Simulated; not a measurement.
The parent structure is NbAs (space group I4_1md, No. 109; a = 3.474 Å, c = 11.749 Å; relaxed with 0.1 eV smearing). Axes: x, y, z lie along a, b, c of the conventional cell.

Structures relaxed with PBE, scalar-relativistic without spin-orbit coupling.

Base:

Simulated powder pattern, Cu Kα1, λ = 1.54056 Å (kinematic, ideal powder, no thermal factors, no anomalous dispersion; the 8 strongest lines at most, above 2 %, up to 2θ = 90°):

```tsv
2θ (°)	I/Imax (%)	hkl
30.41	19	(004)
34.48	48	(103)
39.74	100	(112)
46.63	38	(105)
52.65	29	(200)
61.28	17	(107)
64.47	15	(213)
72.94	20	(215)
```

After one change:

Simulated powder pattern, Cu Kα1, λ = 1.54056 Å (kinematic, ideal powder, no thermal factors, no anomalous dispersion; the 8 strongest lines at most, above 2 %, up to 2θ = 90°):

```tsv
2θ (°)	I/Imax (%)
30.89	18
34.41	45
39.26	100
46.91	35
51.73	29
61.94	16
72.39	19
89.25	19
```

Which of these changes matches the shifts?
A) biaxial strain +1.66 %, plane normal [001], relaxed out of plane
B) isotropic strain −5.83 %
C) biaxial strain −2.10 %, plane normal [001], relaxed out of plane

A, biaxial strain +1.66 %, plane normal [001], relaxed out of plane. Its volume per atom is 18.03 Å³ against 17.72 Å³, and its space group is I4_1md (No. 109).

Stability against distortions was not tested. The final runs are not spin-polarised.
